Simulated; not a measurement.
cubic perovskite KTaO3, (001) cell, strained to SrTiO3 -3.0% (untilted and non-polar, as the cell's symmetry holds it, where a distortion can lie lower; ending in P4/mmm with a mean c/a of 1.08, so no longer cubic; held in plane at the lattice of SrTiO3 strained by -3 %): strain -5.12 and -5.12 % in plane, +2.10 % along the normal after relaxing.

```yaml
crystal:
  lattice:
    - [3.81838, 0.00000, 0.00000]
    - [0.00000, 3.81838, 0.00000]
    - [0.00000, 0.00000, 4.10925]
  atoms:
    - { symbol: K, position: [0.00000, 0.00000, 0.00000] }
    - { symbol: O, position: [0.50000, 0.50000, 0.00000] }
    - { symbol: Ta, position: [0.50000, 0.50000, 0.50000] }
    - { symbol: O, position: [0.50000, 0.00000, 0.50000] }
    - { symbol: O, position: [0.00000, 0.50000, 0.50000] }
```

Levels used, each named beside its values: PBE (plane waves to 420 eV, PAW); r2SCAN (plane waves to 500 eV, PAW); HSE06 (plane waves to 420 eV, PAW). Geometries and values that name no level are of the first. Scalar-relativistic, without spin–orbit coupling; the runs are not spin-polarised; PBE gaps are too small against experiment. Its k-point mesh 8×8×8, Fermi–Dirac width 0.01 eV. HSE06 ran on meshes of its own (5×5×5); its edges and gaps are taken over the mesh and over extra points off it, mostly where PBE has its edges.

All levels ran on one geometry.

```json
[
 {"level": "PBE", "mesh": "8×8×8", "gap (eV)": "2.25", "valence edge over the mean potential (eV)": "4.58", "conduction edge (eV)": "6.83"},
 {"level": "r2SCAN", "mesh": "8×8×8", "gap (eV)": "2.67", "valence edge over the mean potential (eV)": "4.20", "conduction edge (eV)": "6.86"},
 {"level": "HSE06", "mesh": "5×5×5", "gap (eV)": "3.59", "valence edge over the mean potential (eV)": "3.47", "conduction edge (eV)": "7.06"}
]
```
